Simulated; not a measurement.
For Hg (R-3m, No. 166, 1 atoms in the cell), PBE+SOC (plane waves, PAW) gives:

- equilibrium lattice constant a = 4.224 Å
- c axis length = 5.437 Å

The relaxation started from α-mercury, but this cell has ended close to simple cubic (hexagonal axes are given).

What does PBE0 (PAW) give for the same quantities?


- lattice constant a: 3.662 Å (drops by 13 %)
- lattice parameter c: 6.823 Å (increases by 25 %)

Changes are worked out from the printed values. They compare two different shapes: PBE0 stays near the rhombohedral shape of α-mercury, while the PBE+SOC cell is nearly simple cubic. Either may be only a local minimum of its level, so the changes are no plain measure of how the functional alters bond lengths.

Unless a cell is named, each level is at its own relaxed cell (PBE+SOC 28.00, PBE0 26.42 Å³/atom).

Levels without +SOC leave out spin–orbit coupling, which shifts energies and cells of such heavy elements.

Caveats: the relaxation could not lower the start's symmetry, so the cell can be a saddle point above a distorted one (PBE+SOC, PBE0). The program's density-functional and Hartree–Fock values are scalar-relativistic unless marked +SOC, with PAW data made under PBE.
